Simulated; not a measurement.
```xyz
8
Lattice="2.8551 0.0000 0.0000 -1.4275 2.4726 0.0000 0.0000 0.0000 18.8205" Properties=species:S:1:pos:R:3 pbc="T T T"
W      0.0000     0.0000     0.0285
W      0.0000     1.6484     2.4042
W      0.0000     3.2968     4.7444
W      0.0000     0.0000     7.0708
W      0.0000     1.6484     9.3971
W      0.0000     3.2968    11.7235
W      0.0000     0.0000    14.0637
W      0.0000     1.6484    16.4394
```

The numbers are results of PBE (plane waves to 420 eV, PAW), not measurements. Scalar-relativistic, without spin–orbit coupling; with elements this heavy it can move edges by tenths of an eV. Its k-point mesh 27×27×6, Fermi–Dirac width 0.1 eV.

**Question.** This stack holds a planar fault. Which, and at what energy?

**Answer.** 1 × intrinsic fault in 3C of W (in a parent form that need not be the stable one), layers hcccccch; about 240 mJ/m² each.
